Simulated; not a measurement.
A structure of (SrO)14/(KF)2 rock salt (001) superlattice on SrO off equilibrium:

```xyz
32
Lattice="3.6736 0.0000 0.0000 0.0000 3.6736 0.0000 0.0000 0.0000 41.9356" Properties=species:S:1:pos:R:3 pbc="T T T"
Sr     0.0000     0.0000     0.0000
O      1.8368     1.8368     0.0000
Sr     1.8368     1.8368     2.5976
O      0.0000     0.0000     2.5976
Sr     0.0000     0.0000     5.1952
O      1.8368     1.8368     5.1952
Sr     1.8368     1.8368     7.7929
O      0.0000     0.0000     7.7929
Sr     0.0000     0.0000    10.3905
O      1.8368     1.8368    10.3905
Sr     1.8368     1.8368    12.9881
O      0.0000     0.0000    12.9881
Sr     0.0000     0.0000    15.5857
O      1.8368     1.8368    15.5857
Sr     1.8368     1.8368    18.1834
O      0.0000     0.0000    18.1834
Sr     0.0000     0.0000    20.7810
O      1.8368     1.8368    20.7810
Sr     1.8368     1.8368    23.3786
O      0.0000     0.0000    23.3786
Sr     0.0000     0.0000    25.9763
O      1.8368     1.8368    25.9763
Sr     1.8368     1.8368    28.5739
O      0.0000     0.0000    28.5739
Sr     0.0000     0.0000    31.1715
O      1.8368     1.8368    31.1715
Sr     1.8368     1.8368    33.7691
O      0.0000     0.0000    33.7691
K      0.0000     0.0000    36.4602
F      1.8368     1.8368    36.4602
K      1.8368     1.8368    39.2446
F      0.0000     0.0000    39.2446
```

Calculation: PBE (plane waves to 420 eV, PAW). Spin–orbit coupling is left out. Its k-point mesh 7×7×1, Fermi–Dirac width 0.01 eV.

Q: What forces act on the atoms (eV/Å, in the order given), and what is the pressure?

A: 
```json
[
 {"atom": "Sr1", "Fx": "0.000", "Fy": "0.000", "Fz": "-0.089"},
 {"atom": "O2", "Fx": "0.000", "Fy": "0.000", "Fz": "0.304"},
 {"atom": "Sr3", "Fx": "0.000", "Fy": "0.000", "Fz": "-0.055"},
 {"atom": "O4", "Fx": "0.000", "Fy": "0.000", "Fz": "-0.103"},
 {"atom": "Sr5", "Fx": "0.000", "Fy": "0.000", "Fz": "-0.002"},
 {"atom": "O6", "Fx": "0.000", "Fy": "0.000", "Fz": "0.012"},
 {"atom": "Sr7", "Fx": "0.000", "Fy": "0.000", "Fz": "-0.001"},
 {"atom": "O8", "Fx": "0.000", "Fy": "0.000", "Fz": "-0.002"},
 {"atom": "Sr9", "Fx": "0.000", "Fy": "0.000", "Fz": "0.000"},
 {"atom": "O10", "Fx": "0.000", "Fy": "0.000", "Fz": "0.000"},
 {"atom": "Sr11", "Fx": "0.000", "Fy": "0.000", "Fz": "0.000"},
 {"atom": "O12", "Fx": "0.000", "Fy": "0.000", "Fz": "0.000"},
 {"atom": "Sr13", "Fx": "0.000", "Fy": "0.000", "Fz": "0.000"},
 {"atom": "O14", "Fx": "0.000", "Fy": "0.000", "Fz": "0.000"},
 {"atom": "Sr15", "Fx": "0.000", "Fy": "0.000", "Fz": "0.000"},
 {"atom": "O16", "Fx": "0.000", "Fy": "0.000", "Fz": "0.000"},
 {"atom": "Sr17", "Fx": "0.000", "Fy": "0.000", "Fz": "0.000"},
 {"atom": "O18", "Fx": "0.000", "Fy": "0.000", "Fz": "0.000"},
 {"atom": "Sr19", "Fx": "0.000", "Fy": "0.000", "Fz": "0.000"},
 {"atom": "O20", "Fx": "0.000", "Fy": "0.000", "Fz": "0.000"},
 {"atom": "Sr21", "Fx": "0.000", "Fy": "0.000", "Fz": "0.001"},
 {"atom": "O22", "Fx": "0.000", "Fy": "0.000", "Fz": "0.002"},
 {"atom": "Sr23", "Fx": "0.000", "Fy": "0.000", "Fz": "0.002"},
 {"atom": "O24", "Fx": "0.000", "Fy": "0.000", "Fz": "-0.012"},
 {"atom": "Sr25", "Fx": "0.000", "Fy": "0.000", "Fz": "0.055"},
 {"atom": "O26", "Fx": "0.000", "Fy": "0.000", "Fz": "0.103"},
 {"atom": "Sr27", "Fx": "0.000", "Fy": "0.000", "Fz": "0.089"},
 {"atom": "O28", "Fx": "0.000", "Fy": "0.000", "Fz": "-0.304"},
 {"atom": "K29", "Fx": "0.000", "Fy": "0.000", "Fz": "0.217"},
 {"atom": "F30", "Fx": "0.000", "Fy": "0.000", "Fz": "-0.211"},
 {"atom": "K31", "Fx": "0.000", "Fy": "0.000", "Fz": "-0.217"},
 {"atom": "F32", "Fx": "0.000", "Fy": "0.000", "Fz": "0.211"}
]
```

Pressure: 0.16 GPa.
